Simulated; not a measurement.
# Several settings converged on Lu3GaC (P4mm, 5 atoms in the cell)

```
Lu3GaC
1.0
    4.69981     0.00000     0.00000
    0.00000     4.69981     0.00000
    0.00000     0.00000     4.69981
Lu Ga C
3 1 1
Direct
  0.51064   0.00000   0.00000
  0.00000   0.50000   0.00000
  0.00000   0.00000   0.50000
  0.50000   0.50000   0.50000
  0.00000   0.00000   0.00000
```

Base method: LDA (PW92), default PAW files made with PBE (plane waves).

Base settings: basis.ecutwfc = 420 eV; kpoints.mp_grid.grid = 5 5 5; hamiltonian.xc = lda; hamiltonian.pseudopotentials = {kind: paw} (the program's default PAW files); scf.occupations.method = fermi_dirac; scf.occupations.width = 0.1 eV.

The count of work is k-points × plane waves × bands × iterations; it is no time. Core times come from one kind of shared machine, to one figure; runs under 30 s give none.

**The cutoff for other potential files**

Level: DFT, LDA (PW92), plane waves, harder PAW files (source: dft) made with PBE.

In this ladder: hamiltonian.pseudopotentials = {kind: paw, source: dft}.

The second cell is the first with its lattice scaled by 0.98.

The mesh stays at the base's, so the ladder's end is converged at best in this setting alone.

The first pressure column holds the program's estimate of the finite-basis (Pulay) stress, which hides part of the cutoff error; the other is without it.

Only quantities that move along the ladder and can be compared are tabulated.

| basis.ecutwfc | free energy less the last step's (meV/atom) | energy of the compressed cell less the first (meV/atom) | pressure (GPa) | pressure without the Pulay estimate (GPa) | largest difference of a force vector from the last step's (eV/Å) | count of work / last | core time / last (rough) |
|---|---|---|---|---|---|---|---|
| 460 eV | 8828.75 | -32.09 | -2.35 | -397.47 | 0.075 | 0.12 | – |
| 560 eV | 1365.57 | -31.84 | -5.52 | -78.63 | 0.005 | 0.13 | – |
| 715 eV | 72.67 | -24.12 | -5.71 | -10.97 | 0.000 | 0.19 | 0.2 |
| 865 eV | 3.78 | -24.01 | -5.69 | -5.99 | 0.000 | 0.28 | 0.3 |
| 1020 eV | 0.78 | -24.02 | -5.69 | -5.71 | 0.000 | 0.35 | 0.4 |
| 1225 eV | 0.46 | -24.02 | -5.69 | -5.70 | 0.000 | 0.46 | 0.4 |
| 1530 eV | 0.22 | -24.02 | -5.69 | -5.70 | 0.000 | 0.64 | 0.7 |
| 2040 eV | 0.00 | -24.02 | -5.69 | -5.70 | 0.000 | 1.0 | 1 |

Coarsest basis.ecutwfc that holds the pressure without the Pulay estimate within 0.5 GPa of the last step, with all finer ones: 865 eV, at 0.28 of the last step's count of work and about 0.3 of the last step's time; the step before is off by 5.3 GPa.

Coarsest basis.ecutwfc that holds the forces within 0.02 eV/Å of the last step, with all finer ones: 560 eV, at 0.13 of the last step's count of work; the step before is off by 0.075 eV/Å.

Coarsest basis.ecutwfc that holds the free energy within 2 meV/atom of the last step, with all finer ones: 1020 eV, at 0.35 of the last step's count of work and about 0.4 of the last step's time; the step before is off by 3.8 meV/atom.

The energy difference between the two cells stays within 1 meV/atom of the last step's from 715 eV on, the total only from 1020 eV on: much of the error is common to both cells and cancels.

Two neighbours can agree and both be off: 460 eV and 560 eV differ by 0.26 meV/atom in the energy of the compressed cell less the first, yet lie about 7.8 meV/atom from the last step.

At the lowest cutoff the pressure without the Pulay estimate lies 392 GPa under the last step's, the usual sign of Pulay stress in an incomplete plane-wave basis.

**The density cutoff**

The mesh stays at the base's, so the ladder's end is converged at best in this setting alone.

Only quantities that move along the ladder and can be compared are tabulated.

| basis.ecutrho_ratio | free energy less the last step's (meV/atom) | pressure (GPa) |
|---|---|---|
| 2 | -3.62 | -5.57 |
| 3 | -0.04 | -5.73 |
| 4 | 0.00 | -5.73 |
| 5 | 0.00 | -5.73 |
| 6 | 0.00 | -5.73 |
| 8 | 0.00 | -5.73 |
| 10 | 0.00 | -5.73 |
| 12 | 0.00 | -5.73 |
| 16 | 0.00 | -5.73 |

Coarsest basis.ecutrho_ratio that holds the pressure within 0.05 GPa of the last step, with all finer ones: 3; the step before is off by 0.17 GPa.

Coarsest basis.ecutrho_ratio that holds the free energy within 1 meV/atom of the last step, with all finer ones: 3; the step before is off by 3.6 meV/atom.

**The relaxed cell against the cutoff**

On Lu₃GaC (Pm-3m, 5 atoms in the cell): atoms on their sites.

In this ladder: relax = cell and atoms.

The mesh stays at the base's, so the ladder's end is converged at best in this setting alone.

Only quantities that move along the ladder and can be compared are tabulated.

```csv
basis.ecutwfc,relaxed volume (Å³/atom),relaxation steps,core time / last (rough)
250 eV,19.544,49,2
295 eV,19.453,12,0.7
355 eV,19.469,7,0.5
420 eV,19.448,7,0.7
505 eV,19.448,5,–
630 eV,19.447,5,0.9
840 eV,19.447,5,1
```

Coarsest basis.ecutwfc that holds the relaxed volume within 0.019 Å³/atom of the last step, with all finer ones: 420 eV; the step before is off by 0.021 Å³/atom.

At the lowest cutoff the cell relaxes to a volume 0.5 % larger than at the highest. The program relaxes on a stress corrected for the finite basis.

On the base run: the starting cell comes from a database of computed structures (which also holds hypothetical and non-ambient phases and stackings), without a prior relaxation at this level. Its lattice was rescaled by up to half a per cent. One atom was moved a little off its site on purpose.

Left out of this page: 1 run of the series failed or unconverged.

Keys are those of the program.
